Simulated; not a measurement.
**BeSe: response to strain**

Base system: BeSe in the zinc blende structure (space group F-43m, No. 216; a = 5.178 Å). Axes: x, y, z lie along the cube axes.

Strains are applied to the cell and any free atomic positions relax.

Calculations: PBE, PAW, 420 eV (spin-orbit coupling left out).

Notes on the quantities. pressure: mean of the normal stresses, compression positive.

```json
[
 {"case": "base", "band gap": "2.67 eV", "pressure": "0.1 kbar", "smallest direct gap": "4.22 eV"},
 {"case": "tensor shear ε_xy = +0.57 %", "band gap": "2.63 eV", "pressure": "0.1 kbar", "smallest direct gap": "4.17 eV"},
 {"case": "tensor shear ε_xy = +1.71 %", "band gap": "2.51 eV", "pressure": "0.7 kbar", "smallest direct gap": "4.00 eV"},
 {"case": "tensor shear ε_xy = +1.43 %", "band gap": "2.54 eV", "pressure": "0.5 kbar", "smallest direct gap": "4.05 eV"},
 {"case": "tensor shear ε_xy = +0.29 %", "band gap": "2.65 eV", "pressure": "0.1 kbar", "smallest direct gap": "4.20 eV"},
 {"case": "tensor shear ε_xy = +0.86 %", "band gap": "2.60 eV", "pressure": "0.2 kbar", "smallest direct gap": "4.14 eV"},
 {"case": "tensor shear ε_xy = +1.14 %", "band gap": "2.57 eV", "pressure": "0.3 kbar", "smallest direct gap": "4.10 eV"},
 {"case": "tensor shear ε_xy = +2.00 %", "band gap": "2.47 eV", "pressure": "0.9 kbar", "smallest direct gap": "3.95 eV"}
]
```

Stability against distortions was not tested.
